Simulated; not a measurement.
**A Mg slab with (0001) or (111) faces (3 atoms a cell, 3 planes), at the in-plane lattice given**

The numbers are results of PBE (plane waves to 420 eV, PAW), not measurements.

Slab: 3 atoms; k 12x12x1, smearing 0.1 eV, dipole-corrected; all atoms relaxed; held to the start's symmetry, so lower structures may exist; no spin, no spin-orbit, no U.

End structure:

```
CELL_PARAMETERS angstrom
      3.20900     0.00000     0.00000
     -1.60450     2.77908     0.00000
      0.00000     0.00000    40.50000
ATOMIC_POSITIONS crystal
  Mg 0.33333 0.66667 0.19710
  Mg 0.66667 0.33333 0.26185
  Mg 0.33333 0.66667 0.32660
```

| Quantity | Result |
|---|---|
| work function of the top face | 3.77 eV |
| energy released by relaxation | 0.001 eV |
| cost | around 30 core-seconds (rough) |
